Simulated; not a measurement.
Start of a relaxation of SnS2 on MoS2 (MoS2 trigonal-prismatic (1H); SnS2 octahedral (1T); layers strained to one cell):

```xyz
48
Lattice="9.4619 0.0000 0.0000 -4.7310 8.1943 0.0000 0.0000 0.0000 27.2800" Properties=species:S:1:pos:R:3 pbc="T T T"
S      1.5770     0.9105     9.0000
S      0.0000     3.6419     9.0000
S     -1.5770     6.3733     9.0000
S      4.7310     0.9105     9.0000
S      3.1540     3.6419     9.0000
S      1.5770     6.3733     9.0000
S      7.8849     0.9105     9.0000
S      6.3080     3.6419     9.0000
S      4.7310     6.3733     9.0000
Mo     0.0000     1.8209    10.5600
Mo    -1.5770     4.5524    10.5600
Mo    -3.1540     7.2838    10.5600
Mo     3.1540     1.8209    10.5600
Mo     1.5770     4.5524    10.5600
Mo     0.0000     7.2838    10.5600
Mo     6.3080     1.8209    10.5600
Mo     4.7310     4.5524    10.5600
Mo     3.1540     7.2838    10.5600
S      1.5770     0.9105    12.1200
S      0.0000     3.6419    12.1200
S     -1.5770     6.3733    12.1200
S      4.7310     0.9105    12.1200
S      3.1540     3.6419    12.1200
S      1.5770     6.3733    12.1200
S      7.8849     0.9105    12.1200
S      6.3080     3.6419    12.1200
S      4.7310     6.3733    12.1200
S      1.3517     7.0237    15.3200
S      3.3793     1.1706    15.3200
S      4.0551     4.6825    15.3200
S      0.0000     0.0000    15.3200
S      6.7585     2.3412    15.3200
S     -2.0276     5.8531    15.3200
S      0.6758     3.5118    15.3200
Sn    -0.6758     7.4139    16.8000
Sn     1.3517     1.5608    16.8000
Sn     2.0276     5.0726    16.8000
Sn     7.4344     0.3902    16.8000
Sn     4.7310     2.7314    16.8000
Sn     5.4068     6.2433    16.8000
Sn    -1.3517     3.9020    16.8000
S      5.4068     0.7804    18.2800
S      2.7034     3.1216    18.2800
S      3.3793     6.6335    18.2800
S     -0.6758     1.9510    18.2800
S      6.0827     4.2922    18.2800
S     -2.7034     7.8041    18.2800
S      0.0000     5.4629    18.2800
```

All values below come from PBE+D3(BJ) (plane waves to 420 eV, PAW). No spin–orbit coupling; the runs are not spin-polarised. Its k-point mesh 4×4×1, Fermi–Dirac width 0.01 eV. A dipole correction is on.

Held fixed: the whole cell; free forces relaxed under 0.02 eV/Å.

What does it relax into, and how much energy is released?

The energy falls by 0.110 eV, and the end has space group P3, which the start had and the run cannot lower; the largest move of an atom within the cell is 0.071 Å (S48).

```xyz
48
Lattice="9.4619 0.0000 0.0000 -4.7310 8.1943 0.0000 0.0000 0.0000 27.2800" Properties=species:S:1:pos:R:3 pbc="T T T"
S      1.5774     0.9111     8.9737
S     -0.0048     3.6380     8.9648
S     -1.5780     6.3794     8.9648
S      4.7353     0.9151     8.9713
S      3.1558     3.6358     8.9713
S      1.5828     6.3711     8.9648
S      7.8842     0.9105     8.9737
S      6.3018     3.6433     8.9713
S      4.7313     6.3727     8.9737
Mo    -0.0018     1.8199    10.5396
Mo    -1.5808     4.5571    10.5302
Mo    -3.1540     7.2859    10.5396
Mo     3.1558     1.8174    10.5423
Mo     1.5748     4.5467    10.5302
Mo     0.0060     7.2848    10.5302
Mo     6.3101     1.8243    10.5423
Mo     4.7270     4.5526    10.5423
Mo     3.1558     7.2827    10.5396
S      1.5769     0.9113    12.1102
S     -0.0098     3.6460    12.0910
S     -1.5686     6.3798    12.0910
S      4.7396     0.9070    12.1068
S      3.1467     3.6362    12.1068
S      1.5784     6.3628    12.0910
S      7.8842     0.9100    12.1102
S      6.3067     3.6511    12.1068
S      4.7318     6.3730    12.1102
S      1.3438     7.0290    15.3270
S      3.3709     1.1669    15.3079
S      4.0561     4.6916    15.3079
S      0.0000     0.0000    15.3121
S      6.7659     2.3358    15.3079
S     -2.0282     5.8435    15.3270
S      0.6844     3.5160    15.3270
Sn    -0.6768     7.4154    16.8376
Sn     1.3539     1.5603    16.8280
Sn     2.0294     5.0727    16.8376
Sn     7.4338     0.3923    16.8280
Sn     4.7310     2.7314    16.8107
Sn     5.4053     6.2417    16.8280
Sn    -1.3526     3.9004    16.8376
S      5.4041     0.7903    18.3407
S      2.7133     3.1191    18.3407
S      3.3797     6.6363    18.3442
S     -0.6736     1.9493    18.3442
S      6.0755     4.2849    18.3407
S     -2.7061     7.8030    18.3442
S      0.0000     5.4629    18.3509
```
